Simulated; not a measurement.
# NbH2: response to strain and stress

Consider NbH$_{2}$ in the CdI2 type structure (space group P-3m1, No. 164; a = 3.0056 Å, c = 3.2989 Å; relaxed with 0.1 eV smearing). Axes: x lies along a and z along c of the hexagonal cell.

Atoms relax in every strained cell; under biaxial strain the out-of-plane vector relaxes, under stress the whole cell.

Computed with PBE-D3(BJ), scalar-relativistic without spin-orbit coupling.

Q: Only one of these changes the space group of the base. Which?
(A) biaxial strain −0.92 %, plane normal [001]
(B) isotropic strain +1.07 %
(C) 0.5 GPa uniaxial tension along z
(D) tensor shear ε_xy = +2.31 %
(E) biaxial strain −0.58 %, plane normal [001]

A: D, tensor shear ε_xy = +2.31 %. Computed: isotropic strain +1.07 %: P-3m1 (No. 164); biaxial strain −0.92 %, plane normal [001]: P-3m1 (No. 164); tensor shear ε_xy = +2.31 %: P-1 (No. 2); 0.5 GPa uniaxial tension along z: P-3m1 (No. 164); biaxial strain −0.58 %, plane normal [001]: P-3m1 (No. 164)

Relaxations keep the symmetry that start and load share; stability was not tested. NbH2 in this structure type is a model phase that may not exist.
